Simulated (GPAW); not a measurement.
```yaml
crystal:
  lattice:
    - [0.00000, 6.49944, 6.49944]
    - [6.49944, 0.00000, 6.49944]
    - [6.49944, 6.49944, 0.00000]
  atoms:
    - { symbol: Cd, position: [0.00154, 0.00154, 0.99846] }
    - { symbol: Cd, position: [0.00000, 0.00000, 0.50000] }
    - { symbol: Cd, position: [0.00000, 0.50000, 0.00000] }
    - { symbol: Cd, position: [0.00000, 0.50000, 0.50000] }
    - { symbol: Cd, position: [0.50000, 0.00000, 0.00000] }
    - { symbol: Cd, position: [0.50000, 0.00000, 0.50000] }
    - { symbol: Cd, position: [0.50000, 0.50000, 0.00000] }
    - { symbol: Cd, position: [0.50000, 0.50000, 0.50000] }
    - { symbol: Te, position: [0.12500, 0.12500, 0.12500] }
    - { symbol: Te, position: [0.12500, 0.12500, 0.62500] }
    - { symbol: Te, position: [0.12500, 0.62500, 0.12500] }
    - { symbol: Te, position: [0.12500, 0.62500, 0.62500] }
    - { symbol: Te, position: [0.62500, 0.12500, 0.12500] }
    - { symbol: Te, position: [0.62500, 0.12500, 0.62500] }
    - { symbol: Te, position: [0.62500, 0.62500, 0.12500] }
    - { symbol: Te, position: [0.62500, 0.62500, 0.62500] }
```

Level of theory: PBE, GPAW PAW datasets PBE (gpaw-data 1.0.1) (plane waves; GPAW).

The set-up and first iterations of a GPAW log for CdTe (Imm2, 16 atoms in the cell):

```
Input parameters:
  convergence: {bands: -2,
                density: 1e-05}
  kpts: [3 3 3]
  maxiter: 100
  mode: {ecut: 550,
         name: pw}
  nbands: -4
  occupations: {name: fermi-dirac,
                width: 0.05}
  symmetry: {symmorphic: False,
             tolerance: 0.0005}
  xc: PBE

species:
  Cd:
    name: Cadmium
    Z: 48.0
    valence: 12
    core: 36
    charge: 0.0
    file: Cd.PBE.gz

    # Using partial waves for Cd as LCAO basis

  Te:
    name: Tellurium
    Z: 52.0
    valence: 6
    core: 46
    charge: 0.0
    file: Te.PBE.gz

    # Using partial waves for Te as LCAO basis

Reference energy: -2695710.414162  # eV

Spin-paired calculation

Convergence criteria:
 Maximum [total energy] change in last 3 cyles: 0.0005 eV / valence electron
 Maximum integral of absolute [dens]ity change: 1e-05 electrons / valence electron
 Maximum integral of absolute [eigenst]ate change: 4e-08 eV^2 / valence electron
   [... lines left out ...]
   3 Cd     6.499440    3.249720    3.249720    ( 0.0000,  0.0000,  0.0000)
   4 Cd     0.000000    3.249720    3.249720    ( 0.0000,  0.0000,  0.0000)
   5 Cd     3.249720    6.499440    3.249720    ( 0.0000,  0.0000,  0.0000)
   6 Cd     3.249720    3.249720    6.499440    ( 0.0000,  0.0000,  0.0000)
   7 Cd     6.499440    6.499440    6.499440    ( 0.0000,  0.0000,  0.0000)
   8 Te     1.624860    1.624860    1.624860    ( 0.0000,  0.0000,  0.0000)
   9 Te     4.874580    4.874580    1.624860    ( 0.0000,  0.0000,  0.0000)
  10 Te     4.874580    1.624860    4.874580    ( 0.0000,  0.0000,  0.0000)
  11 Te     8.124300    4.874580    4.874580    ( 0.0000,  0.0000,  0.0000)
  12 Te     1.624860    4.874580    4.874580    ( 0.0000,  0.0000,  0.0000)
  13 Te     4.874580    8.124300    4.874580    ( 0.0000,  0.0000,  0.0000)
  14 Te     4.874580    4.874580    8.124300    ( 0.0000,  0.0000,  0.0000)
  15 Te     8.124300    8.124300    8.124300    ( 0.0000,  0.0000,  0.0000)

Unit cell:
           periodic     x           y           z      points  spacing
  1. axis:    yes    0.000000    6.499440    6.499440    50     0.1501
  2. axis:    yes    6.499440    0.000000    6.499440    50     0.1501
  3. axis:    yes    6.499440    6.499440    0.000000    50     0.1501

  Lengths:   9.191596   9.191596   9.191596
  Angles:   60.000000  60.000000  60.000000

Effective grid spacing dv^(1/3) = 0.1638
     iter     time        total  log10-change:
                         energy   eigst   dens
iter:   1 --:--:--   -42.120263   -0.31
iter:   2 --:--:--   -41.803489   -1.61  -1.25
iter:   3 --:--:--   -40.452785   -1.22  -1.29
iter:   4 --:--:--   -40.579891   -2.08  -1.61
iter:   5 --:--:--   -40.968780   -1.49  -1.69
iter:   6 --:--:--   -40.443782   -2.02  -1.94
iter:   7 --:--:--   -40.445325   -3.50  -2.62
iter:   8 --:--:--   -40.435741c  -3.26  -2.66
iter:   9 --:--:--   -40.438615c  -4.00  -3.14
iter:  10 --:--:--   -40.438934c  -4.98  -3.11
iter:  11 --:--:--   -40.439285c  -5.19  -3.06
iter:  12 --:--:--   -40.435606c  -4.02  -3.08
iter:  13 --:--:--   -40.435550c  -4.71  -3.41
iter:  14 --:--:--   -40.435516c  -5.84  -3.68
iter:  15 --:--:--   -40.435485c  -5.81  -3.90
iter:  16 --:--:--   -40.435484c  -5.73  -4.02
iter:  17 --:--:--   -40.435485c  -5.95  -4.34
iter:  18 --:--:--   -40.435485c  -5.91  -4.43
iter:  19 --:--:--   -40.435487c  -6.08  -4.52
iter:  20 --:--:--   -40.435487c  -6.23  -4.54
iter:  21 --:--:--   -40.435483c  -6.00  -4.55
iter:  22 --:--:--   -40.435483c  -6.03  -5.02c
iter:  23 --:--:--   -40.435483c  -5.81  -5.15c
iter:  24 --:--:--   -40.435483c  -5.99  -5.29c
iter:  25 --:--:--   -40.435483c  -5.88  -5.33c
iter:  26 --:--:--   -40.435483c  -5.71  -5.48c
```

Problem. How does the run end?

Solution. The run ended unconverged after 100 iterations. It gives no final result for the task that was set. The log goes on:

```
   [... 70 lines left out ...]
iter:  97 --:--:--   -40.435483c  -4.26  -13.72c
iter:  98 --:--:--   -40.435483c  -4.33  -13.90c
iter:  99 --:--:--   -40.435483c  -4.52  -13.94c
iter: 100 --:--:--   -40.435483c  -4.54  -14.05c

Did not converge!

Here are some tips:

1) Make sure the geometry and spin-state is physically sound.
2) Use less aggressive density mixing.
3) Solve the eigenvalue problem more accurately at each scf-step.
4) Use a smoother distribution function for the occupation numbers.
5) Try adding more empty states.
6) Use enough k-points.
7) Don't let your structure optimization algorithm take too large steps.
8) Solve the Poisson equation more accurately.
9) Better initial guess for the wave functions.

See details here:

    https://gpaw.readthedocs.io/documentation/convergence.html
Traceback (most recent call last):
   [... frames left out ...]
gpaw.KohnShamConvergenceError: Did not converge!  See text output for help.
```

The starting cell has typed, rounded lattice constants, without a prior relaxation at this level. Its lattice was rescaled by up to half a per cent. For this run, on top of that: 2 x 2 x 2 supercell, one Cd atom moved by 0.02 angstrom along z. Spin-orbit coupling is off.

The run was DFT PBE, plane waves, GPAW PAW datasets PBE (gpaw-data 1.0.1). Main settings of its input:

| key | value |
|---|---|
| mode | pw |
| ecut | 550 eV |
| xc | PBE |
| kpts | 3 3 3 |
| mesh shift (steps) | 0 0 0 |
| occupations.name | fermi-dirac |
| occupations.width | 0.05 eV |
| nbands | -4 |
| convergence.density | 1e-05 e/electron |
| convergence.bands | -2 |
| symmetry.symmorphic | false |
| symmetry.tolerance | 0.0005 |
